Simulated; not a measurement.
The complex Ru vacancy + Re on the Ru site in hcp Ru (the Ru site; Ru 2.72 Å away) and its isolated parts, neutral cells.

All values below come from PBE, PAW (plane waves to 420 eV). Set-up: 48-site cell; 4×4×4 shifted k-points; no spin–orbit coupling; finite-size errors of tenths of an eV; the relaxation kept the symmetry of the starting site; flagged in the runs: for all three defects a host that isn't quite at rest in this cell.

```
defect                                                                   charge  E_f, elements as references (eV)
-----------------------------------------------------------------------  ------  --------------------------------
Ru vacancy                                                                    0                              2.78
Re on the Ru site                                                             0                             -0.27
Ru vacancy + Re on the Ru site [started at the Ru site; Ru 2.72 Å away]       0                              2.55
```

Binding energy, the parts less the complex: 2.78 + -0.27 − (2.55) = -0.04 eV, within the error of this cell, so no clear binding.
